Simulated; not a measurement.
## The (10-11) surface of wurtzite CdS in its 1x1 cell (cut with top plane Cd, bottom plane Cd), relaxed from an ideal cut (the real face may reconstruct), with unlike faces, outermost plane spacing 1.47 Å in the ideal cut (in the relaxation 2 Cd–S bonds formed; 1 Cd–S bonds broke; S ended outermost)

Method: PBE (plane waves to 420 eV, PAW).

Slab: 16 atoms, Cd8S8, 12.3 Å thick at the start; k 6x4x1, smearing 0.025 eV, dipole-corrected; all atoms relaxed; held to the part of the start's symmetry that mesh and held atoms allow; no spin, no spin-orbit, no U.

The surface energy (mean of two unlike faces) is 0.53 J/m^2 and the surface energy before relaxation (mean of two unlike faces) comes out as 0.95 J/m². The gap of the slab on its k-mesh is 0.43 eV, the highest filled level below the top vacuum level is 4.56 eV and the energy released by relaxation comes out as 1.70 eV. The cost comes out as very roughly 30 core-minutes.
